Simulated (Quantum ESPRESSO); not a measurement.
A self-consistent single point of the (001) slab of Li2ZrN2 (cut from a parent of space group no. 164; 5 atoms in the cell) with Quantum ESPRESSO

Computed with PBEsol, PseudoDojo standard norm-conserving (PBESOL) pseudopotentials (plane waves; Quantum ESPRESSO).

Input:

```fortran
&CONTROL
  calculation = 'scf',
  prefix = 'run',
  outdir = './out',
  pseudo_dir = './',
  tprnfor = .true.,
  tstress = .true.,
/
&SYSTEM
  ibrav = 0,
  nat = 5,
  ntyp = 3,
  ecutwfc = 85,
  occupations = 'smearing',
  smearing = 'fermi-dirac',
  degauss = 0.00147,
/
&ELECTRONS
  conv_thr = 1e-10,
  mixing_beta = 0.3,
  mixing_mode = 'local-TF',
/
ATOMIC_SPECIES
Li     6.9400  Li.upf
Zr    91.2240  Zr.upf
N     14.0070  N.upf
CELL_PARAMETERS {angstrom}
   3.288144942     0.000000000     0.000000000
  -1.644072471     2.847617051     0.000000000
   0.000000000     0.000000000    18.181019000
ATOMIC_POSITIONS {crystal}
Li    0.666666667    0.333333333    0.614983000
Li    0.333333333    0.666666667    0.385017000
Zr    0.000000000    0.000000000    0.500000000
N     0.666666667    0.333333333    0.433122000
N     0.333333333    0.666666667    0.566878000
K_POINTS {automatic}
4 4 1  0 0 0
```

Output (repeated stretches shortened):

```
     Message from routine setup:
     using ibrav=0 with symmetry is DISCOURAGED, use correct ibrav instead
     G-vector sticks info
     --------------------
     sticks:   dense  smooth     PW     G-vecs:    dense   smooth      PW
     Sum         913     913    253               121761   121761   18299

     bravais-lattice index     =            0
     lattice parameter (alat)  =       6.2137  a.u.
     unit-cell volume          =    1148.8078 (a.u.)^3
     number of atoms/cell      =            5
     number of atomic types    =            3
     number of electrons       =        28.00
     number of Kohn-Sham states=           18
     kinetic-energy cutoff     =      85.0000  Ry
     charge density cutoff     =     340.0000  Ry
     scf convergence threshold =      1.0E-10
     mixing beta               =       0.3000
     number of iterations used =            8  local-TF  mixing
     Exchange-correlation= PBESOL
                           (   1   4  10   8   0   0   0)

     crystal axes: (cart. coord. in units of alat)
               a(1) = (   1.000000   0.000000   0.000000 )
               a(2) = (  -0.500000   0.866025   0.000000 )
               a(3) = (   0.000000   0.000000   5.529263 )

     reciprocal axes: (cart. coord. in units 2 pi/alat)
               b(1) = (  1.000000  0.577350 -0.000000 )
               b(2) = (  0.000000  1.154701  0.000000 )
               b(3) = (  0.000000 -0.000000  0.180856 )

     ./Li.upf
     Pseudo is Norm-conserving, Zval =  3.0
     Using radial grid of 1944 points,  4 beta functions with:

     ./Zr.upf
     Pseudo is Norm-conserving + core correction, Zval = 12.0
     Using radial grid of 1604 points,  6 beta functions with:

     ./N.upf
     Pseudo is Norm-conserving + core correction, Zval =  5.0
     Using radial grid of 1058 points,  4 beta functions with:

     atomic species   valence    mass     pseudopotential
     Li                3.00     6.94000     Li( 1.00)
     Zr               12.00    91.22400     Zr( 1.00)
     N                 5.00    14.00700     N ( 1.00)

     12 Sym. Ops., with inversion, found

   Cartesian axes

     site n.     atom                  positions (alat units)
         1        Li     tau(   1) = (   0.5000000   0.2886751   3.4004029  )
         2        Li     tau(   2) = (  -0.0000000   0.5773503   2.1288604  )
         3        Zr     tau(   3) = (   0.0000000   0.0000000   2.7646316  )
         4        N      tau(   4) = (   0.5000000   0.2886751   2.3948456  )
         5        N      tau(   5) = (  -0.0000000   0.5773503   3.1344177  )

     number of k points=     4  Fermi-Dirac smearing, width (Ry)=  0.0015
                       cart. coord. in units 2pi/alat
        k(    1) = (   0.0000000   0.0000000   0.0000000), wk =   0.1250000
        k(    2) = (   0.0000000   0.2886751   0.0000000), wk =   0.7500000
        k(    3) = (   0.0000000  -0.5773503   0.0000000), wk =   0.3750000
        k(    4) = (   0.2500000   0.4330127   0.0000000), wk =   0.7500000

     Dense  grid:   121761 G-vectors     FFT dimensions: (  40,  40, 216)

     Initial potential from superposition of free atoms

     starting charge      27.9883, renormalised to      28.0000

     negative rho (up, down):  1.459E-05 0.000E+00

     Self-consistent Calculation

     iteration #  1     ecut=    85.00 Ry     beta= 0.30
     Davidson diagonalization with overlap
     ethr =  1.00E-02,  avg # of iterations =  2.0

     total energy              =    -171.71857209 Ry
     estimated scf accuracy    <       1.76294715 Ry

     iteration #  2     ecut=    85.00 Ry     beta= 0.30
     Davidson diagonalization with overlap
     ethr =  6.30E-03,  avg # of iterations =  1.2

     total energy              =    -171.55399525 Ry
     estimated scf accuracy    <       0.73714458 Ry

     iteration #  3     ecut=    85.00 Ry     beta= 0.30
     Davidson diagonalization with overlap
     ethr =  2.63E-03,  avg # of iterations =  2.0

     total energy              =    -171.62619418 Ry
     estimated scf accuracy    <       0.24339863 Ry

   [... 20 blocks of this kind left out ...]

     iteration # 24     ecut=    85.00 Ry     beta= 0.30
     Davidson diagonalization with overlap
     ethr =  1.38E-12,  avg # of iterations =  1.8

     negative rho (up, down):  3.536E-07 0.000E+00

     total energy              =    -171.55977393 Ry
     estimated scf accuracy    <          1.9E-10 Ry

     iteration # 25     ecut=    85.00 Ry     beta= 0.30
     Davidson diagonalization with overlap
     ethr =  6.83E-13,  avg # of iterations =  1.5

     End of self-consistent calculation

          k = 0.0000 0.0000 0.0000 ( 15155 PWs)   bands (ev):

   -46.6646 -43.0483 -43.0467 -24.9366 -24.4351 -24.4351 -12.0288 -10.5328
    -2.7099  -1.4563  -1.4563  -0.1467   1.2051   1.2051   2.2258   2.7433
     3.7256   4.1113

          k = 0.0000 0.2887 0.0000 ( 15182 PWs)   bands (ev):

   -46.6240 -43.0444 -43.0435 -24.8608 -24.8262 -24.5178 -11.3822 -10.8266
    -2.1963  -1.7877  -1.1463  -1.1075   0.3876   0.6589   3.0872   3.3636
     4.0316   4.8680

   [... 2 blocks of this kind left out ...]

     the Fermi energy is     1.7937 ev

!    total energy              =    -171.55977393 Ry
     estimated scf accuracy    <          6.6E-11 Ry
     smearing contrib. (-TS)   =      -0.00000000 Ry
     internal energy E=F+TS    =    -171.55977393 Ry

     The total energy is F=E-TS. E is the sum of the following terms:
     one-electron contribution =    -998.18489212 Ry
     hartree contribution      =     501.15601875 Ry
     xc contribution           =     -38.62157785 Ry
     ewald contribution        =     364.09067729 Ry

     convergence has been achieved in  25 iterations

     Forces acting on atoms (cartesian axes, Ry/au):

     atom    1 type  1   force =    -0.00000000   -0.00000000   -0.00536231
     atom    2 type  1   force =    -0.00000000   -0.00000000    0.00536231
     atom    3 type  2   force =     0.00000000    0.00000000    0.00000000
     atom    4 type  3   force =     0.00000000    0.00000000    0.00917702
     atom    5 type  3   force =     0.00000000    0.00000000   -0.00917702

     Total force =     0.015031     Total SCF correction =     0.000013

          total   stress  (Ry/bohr**3)                   (kbar)     P=      -22.60
  -0.00019359   0.00000000   0.00000000          -28.48        0.00        0.00
   0.00000000  -0.00019359   0.00000000            0.00      -28.48        0.00
   0.00000000   0.00000000  -0.00007371            0.00        0.00      -10.84

   JOB DONE.
```

The run converged in 25 iterations.

The starting cell comes from a database of computed structures (which also holds hypothetical and non-ambient phases and stackings), without a prior relaxation at this level. The slab is cut from that crystal, and its faces are unrelaxed. Its lattice was rescaled by up to half a per cent. Spin polarisation is off, though cut faces can carry moments; a gap of a slab can lie between surface states.

Cost on one core of a shared machine: roughly 90 s.
